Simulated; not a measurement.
Consider a 16-atom cell of (Zn,Hg)S started in the zinc blende structure, site fractions Zn 0.625, Hg 0.375, short-range order -0.07 among the nearest mixed sites of the first mixed sublattice (0 is random, a negative value favours unlike neighbours), space group R3m at the end, an ordered arrangement that its symmetry holds. Its start:

```
CELL_PARAMETERS angstrom
      0.00000     5.66557     5.66557
      5.66557     0.00000     5.66557
      5.66940     5.66940    -0.00383
ATOMIC_POSITIONS crystal
  Zn 0.99795 0.99969 0.00268
  Hg 0.00000 0.00724 0.49276
  Zn 0.99824 0.49824 0.00527
  Hg 0.00000 0.50000 0.49276
  Zn 0.49969 0.99969 0.00268
  Zn 0.50094 0.00094 0.49719
  Zn 0.49969 0.49795 0.00268
  Hg 0.50724 0.50000 0.49276
  S  0.13189 0.13107 0.10516
  S  0.13956 0.10997 0.64050
  S  0.13189 0.63189 0.10516
  S  0.11681 0.61681 0.64956
  S  0.62511 0.12511 0.12468
  S  0.60997 0.10997 0.64050
  S  0.63107 0.63189 0.10516
  S  0.60997 0.63956 0.64050
```

The mixing enthalpy is taken against the end members in the zinc blende type (which need not be the stable form of HgS), relaxed in the same cell and mesh.

The numbers are results of PBE (plane waves to 420 eV, PAW), not measurements. No spin–orbit coupling; with elements this heavy it can move edges by tenths of an eV. Its k-point mesh 4×4×4, Fermi–Dirac width 0.01 eV.

| end member | weight | volume per atom (Å³) | PBE gap (eV) |
|---|---|---|---|
| ZnS | 0.625 | 20.19 | 2.01 |
| HgS | 0.375 | 26.83 | 0.00 |

### Question
Predict the alloy's volume, bond lengths, mixing enthalpy and gap.

### Answer
volume per atom: 22.52 Å³
S–Zn bonds (within 1.22 times the sum of covalent radii): 2.392 Å on average, from 2.316 to 2.436 (20)
Hg–S bonds (within 1.22 times the sum of covalent radii): 2.545 Å on average, from 2.537 to 2.550 (12)
mixing enthalpy per site of the mixed sublattice: 67 meV
departure of the mean lattice parameter from Vegard's line: under 0.15 %, inside the noise of the relaxations
PBE gap over the mesh and listed points off it: 0.70 eV
